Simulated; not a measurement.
## SrTiO3: transverse stress against strain

SrTiO3 (cubic perovskite, Pm-3m, 12.199 Å³/atom at rest, cube axes along x, y and z) under a strain ε along a cube axis (axis z), the other axes held. PBE in a plane-wave DFT program (PAW, default set), 420 eV, 8×8×8 Γ-centred mesh, Fermi-Dirac smearing 0.05 eV; ions are relaxed within the symmetry of each cell. Stress is positive for a compressed cell.

Here s stands for strain and y for stress xx.

```
strain (%)  stress xx (GPa)
----------  ---------------
-3.00                     ?
-1.20                  1.23
-0.60                  0.61
0.00                   0.01
0.60                  -0.58
1.20                  -1.14
```

The 5 complete rows are fitted with a straight line, y against s. Means: s 0, y 0.026. About the means, the sum of products is -3.5580 and the sum of squares of s is 3.6000; the slope is their ratio. Least squares gives y = 0.026 - 0.9883·s. Residuals (row less fit): 0.018, -0.009, -0.016, -0.013, 0.020; standard error 0.020 (degrees of freedom: 3). The slope gives the elastic constant C12 = 99 ± 1.1 GPa.

**Question.** Predict the withheld y at s = -3.00 from the fit, and compare with the calculation.

**Answer.** y = 0.026 - 0.9883 × (-3.0) = 2.991 GPa. The calculation gives 3.19 GPa, 0.199 GPa above the prediction (4.6 % of the range of y in the table). The row lies outside the fitted rows, so this is an extrapolation. From the scatter of the fitted rows alone, a prediction at this place has a standard error of 0.039 GPa, so the miss is 5.1 times that.

One order more, fitted to all 11 runs of the series, follows each within 0.01, so the miss is the next term of a smooth law. The primitive cell can neither tilt nor turn polar against its symmetry, as such crystals can under strain. SrTiO3 is here the ideal cubic form; the compound is cubic at room temperature and distorts at low temperature. Rows are the converged runs of the series near zero and its far end; series whose fitted rows scatter by over a few per cent of the range, as at a crossing or softening among them, aren't shown in this form. Most that stay on the fit to the last digits aren't either.
